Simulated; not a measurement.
Abridged output:

```
Pseudopotential: Ru, paw, valence charge 16
Crystal: 1 atoms, lattice volume = 13.556 Å³
Basis set: ecut = 500 eV, 331 PW (Γ), exchange–correlation on 80×80×80 points (64 copies of the dense FFT grid, shifted against one another)
Bands: 12, of which v1, the nominal top of the filled ones, is band 8 counted from 1 (7 counted from 0)
Symmetry: 48 space group operations
k-points: 286 of 9261
Functional: x = r2scan, c = r2scan; τ floored in thin density (d = 2e-4 eV/Å³)
SCF iter   1: F=—  HF=-5890.576608 eV  |F-HF|=—  |Δ(HF+E_count)|=         —  Δρ=1.07e-2  dr2=4.07e-3  dr2_τ=6.67e-3  ethr=1.77e-3  ⟨swp⟩=5.6  Hψ=20321  notcnv=0
SCF iter   2: F=—  HF=-5890.584225 eV  |F-HF|=—  |Δ(HF+E_count)|=   7.62e-3  Δρ=4.87e-3  dr2=9.34e-4  dr2_τ=9.34e-5  ethr=2.54e-5  ⟨swp⟩=2.0  Hψ=9141  notcnv=0  defer=11
SCF 1 converged in 8 iterations: F = -5890.584507 eV  dr2 = 6.96e-12
SCF converged after 8 iterations
Free energy (F): -5890.584507 eV
Internal energy: -5890.575079 eV  (E = F + TS)
E sigma→0 (E₀):  -5890.579793 eV
Entropy (-TS):   -0.009429 eV (-9.429 meV/atom)
Fermi energy:    23.322721 eV
--- Forces (eV/Å), atoms counted from 1 ---
  atom   1  Ru    -0.00000000     0.00000000     0.00000000
--- Stress (GPa, compression-positive) ---
        0.000303      -0.000000       0.000000
        0.000000       0.000303       0.000000
       -0.000000       0.000000       0.000303
  P = ⅓ Tr σ = 0.0003 GPa (0.003 kbar)
```

Task: What was computed, and what are the main results?

Result: Ru, 1 atom in the cell, with r2SCAN, PAW, 500 eV (scalar-relativistic without spin-orbit coupling). The last SCF converged to F = -5890.584507 eV, or -5890.5845 eV per atom, at a pressure of 0.00 GPa. The total energy compares only with runs of the same code, potentials and settings.

No phonon test of stability was made. The final runs are not spin-polarised. The cell was made from Pd by this change: Pd → Ru; the result is a model cell. This is not the structure that Ru has at room temperature and ambient pressure.
